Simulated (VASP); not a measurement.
## AgI: energy against strain

AgI (wurtzite, P6_3mc, 36.129 Å³/atom and stress up to 0.20 GPa in the relaxed cell, c along z) under a strain ε along c (axis z), the other axes held. PBE in VASP (plane waves, PAW), 480 eV, 12×12×4 Γ-centred mesh, Gaussian smearing 0.05 eV; ions are relaxed, or left where forces stay under 0.02 eV/Å, within the symmetry of each cell. Against the start cell, which lies near the measured one, the relaxed cell differs by 5.5 % in volume and 1.7 % in c; the values below rest on it.

Here s stands for strain and y for E less E0.

| strain (%) | E less E0 (meV/atom) |
|---|---|
| -3.00 | ? |
| -1.50 | 1.66 |
| -1.00 | 0.88 |
| -0.50 | 0.33 |
| 0.00 | 0.00 |
| 1.00 | 0.01 |
| 1.50 | 0.34 |

Question: Fit y against s with a parabola, and predict the withheld value at s = -3.00.

Answer: Least squares gives y = 0.000 - 0.4384·s + 0.4445·s². Residuals (row less fit): 0.002, -0.003, 0.000, 0.000, 0.004, -0.003; standard error 0.003 (degrees of freedom: 3). Twice the quadratic coefficient over the volume, 2 × 0.4445 meV × 10⁴ × 0.1602 / 36.129 Å³, is the elastic constant C33 = 39.4 ± 0.1 GPa (± standard error of the fit, which holds the terms cut off). At the withheld row, y = 0.000 - 0.4384 × (-3.0) + 0.4445 × (-3.0)² = 5.316 meV/atom. The calculation gives 5.40 meV/atom, 0.084 meV/atom above the prediction (1.6 % of the range of y in the table). The row lies outside the fitted rows, so this is an extrapolation. The scatter of the fitted rows lies at the last printed digit.

A polynomial of degree 3 through the 11 other runs of the series gives 5.40 there, so most of the miss is curvature that the fit leaves out. Spin-orbit coupling is left out, which can shift these values for the heavy elements here. Rows are the converged runs of the series near zero and its far end, less any whose ions stayed unrelaxed beside relaxed ones; series whose fitted rows scatter by over a few per cent of the range, as at a crossing or softening among them, aren't shown in this form. Most that stay on the fit to the last digits aren't either.
